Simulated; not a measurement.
Surface energy of the (21-30) surface of hcp Cd in its 1x1 cell, outermost plane spacing 0.33 Å in the ideal cut, worked from total energies, which count from the potentials' own zero.

These are PBE (plane waves to 420 eV, PAW) values and carry that method's errors.

Slab: 22 atoms, 10.3 Å thick at the start (thin: gaps and levels are the slab's own); k 7x5x1, smearing 0.1 eV, dipole-corrected; all atoms relaxed, moving by up to 0.82 Å, with even the middle layers shifted off their hcp sites, so that the surface energy is that of a thin slab restructured throughout, not of a face on bulk-like hcp Cd (unrelaxed: 0.57 J/m²); symmetry of the start imposed; no spin, no spin-orbit, no U.

```json
[
 {"quantity": "slab, Cd22", "value": "-181595.3565 eV"},
 {"quantity": "bulk cell, Cd2, on the slab's in-plane mesh", "value": "-16508.9099 eV"},
 {"quantity": "area of one face", "value": "45.872 Å²"}
]
```

Problem. What surface energy follows, as the mean over the slab's two faces?

Solution. the slab holds N = 11 bulk cells, so E(slab) − N·E(bulk) = 2.652 eV. Divided by 2A = 91.74 Å² this is 28.9 meV/Å², and with 1 eV/Å² = 16.02 J/m², γ = 0.46 J/m².
